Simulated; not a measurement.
```xyz
24
Lattice="3.8880 3.7768 -0.0869 -3.8164 3.7054 0.1188 -0.2950 0.0458 10.6718" Properties=species:S:1:pos:R:3 pbc="T T T"
Zr     1.8294     1.9083     2.7764
Zr     1.4797     1.9992     8.0726
Ce    -1.9352     1.8101     2.7994
Ce    -2.2780     1.8933     8.0061
Ce    -0.0320     0.0092     0.0149
Zr     0.0030     0.2267     5.3482
Ce    -0.0314     3.7516     0.0603
Zr    -0.2631     3.8572     5.4497
O     -1.8464     3.9575     1.5487
O     -1.9154     4.1209     6.7910
O      1.9108     3.4934     1.4256
O      1.4048     3.6007     6.7328
O     -2.1833     3.5885     4.2541
O     -2.3106     3.7242     9.4386
O      2.3319     3.7609     4.0021
O      1.6073     3.8699     9.3606
O     -0.1466     1.8186     1.4022
O     -0.4414     1.7794     6.6248
O      0.3254     5.6439     1.1678
O      0.0868     5.8607     6.2990
O      0.1953     2.1354     4.0956
O     -0.2314     1.9704     9.2725
O     -0.1524     5.0961     3.7709
O     -0.4683     5.6440     9.1200
```

Calculation: PBE (plane waves to 420 eV, PAW). Spin–orbit coupling is left out; the runs are not spin-polarised; PBE gaps are too small against experiment; cerium has no Hubbard term. Its k-point mesh 5×5×2, Fermi–Dirac width 0.01 eV.

Problem. Give the composition and order of this alloy cell, and its volume, bond lengths and gap.

Solution. A 24-atom cell of (Zr,Ce)O2 started in the tetragonal zirconia type structure, site fractions Zr 0.500, Ce 0.500, short-range order 0.00 among the nearest mixed sites of the first mixed sublattice (0 is random, a negative value favours unlike neighbours), space group P1 at the end, its cell sheared by up to 3° against the end member's.
- volume per atom = 12.81 Å³
- Ce–O bonds (within 1.22 times the sum of covalent radii) = 2.363 Å on average, from 2.180 to 2.563 (32)
- O–Zr bonds (within 1.22 times the sum of covalent radii) = 2.245 Å on average, from 2.019 to 2.917 (29)
- check of the structure type = not passed: over a tenth of the atoms count other neighbours than the ideal type within 1.2 times their shortest bond (scaled by covalent radii), so no mixing enthalpy is given
- PBE gap over the mesh and listed points off it = 1.83 eV
